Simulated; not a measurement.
The parent structure is IrO2 in the rutile structure (space group P4_2/mnm, No. 136; a = 4.488 Å, c = 3.162 Å).

Computed with r2SCAN (PAW; 500 eV plane waves; without spin-orbit coupling), earlier PAW set.

Base values:

| Property | Result |
|---|---|
| Pressure | 0.0 GPa |
| Band gap | zero |

It is then changed as follows: the cell is scaled by 0.9440 in all directions; the atoms relax in the strained cell.

**Question.** Estimate the effect on the energy relative to the base, pressure and band gap.

**Answer.** The energy goes up by 0.353 eV/atom; the pressure (mean of the normal stresses, compression positive) goes from zero to 79.0 GPa; the band gap remains zero.

Stability against distortions was not tested. No Hubbard U is applied, and correlation can decide whether such a compound is a metal. All final runs are without spin polarisation.
